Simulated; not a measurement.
Functionals compared on the (10-11) surface of MgB2 in its 1x1 cell (cut with top plane B, bottom plane B), outermost plane spacing 1.42 Å in the ideal cut (one of several cuts of this face), with 2 B a cell over the bulk's ratio, in the program (plane waves, PAW). The structure was relaxed with PBE; the other rows are single points on it. Cutoff 420 eV (500 eV for r2SCAN).

Model: 14-atom slab, B10Mg4, 9.9 Å thick at the start (thin: gaps and levels are the slab's own), 13x9x1 mesh, Fermi-Dirac 0.1 eV, dipole correction, all atoms relaxed; held to the part of the start's symmetry that mesh and held atoms allow; no spin, no spin-orbit, no U. These notes are the PBE run's.

```
functional  work function of the top face (eV)          rough cost of the single point
----------  ----------------------------------  --------------------------------------
PBE                                       4.85                                       –
LDA                                       5.08          around 70 core-seconds (rough)
PBEsol                                    4.90                 roughly 70 core-seconds
RPBE                                         ?  about 70 core-seconds (a rough figure)
r2SCAN                                    4.90           very roughly 2.7 core-minutes
```

**Question.** Fill in the missing entries.

**Answer.** 
- RPBE, work function of the top face (eV): 4.75

The program is a first-principles code.
